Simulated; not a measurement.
**The (111) surface of RuAl in its 1x1 cell (cut with top plane Al, bottom plane Ru), outermost plane spacing 0.87 Å in the ideal cut**

These are PBE (plane waves to 420 eV, PAW) values and carry that method's errors.

Model: 14-atom slab, Al7Ru7, 11.3 Å thick at the start, 10x10x1 mesh, Fermi-Dirac 0.1 eV, dipole correction, all atoms relaxed; start symmetry kept, larger cells not searched; no spin, no spin-orbit, no U.

The surface energy (mean of two unlike faces) comes out as 2.82 J/m² and the surface energy before relaxation (mean of two unlike faces) comes out as 2.90 J/m². The work function of the top face comes out as 4.53 eV, the energy released by relaxation is 0.15 eV and the cost is around 3 core-minutes (rough).
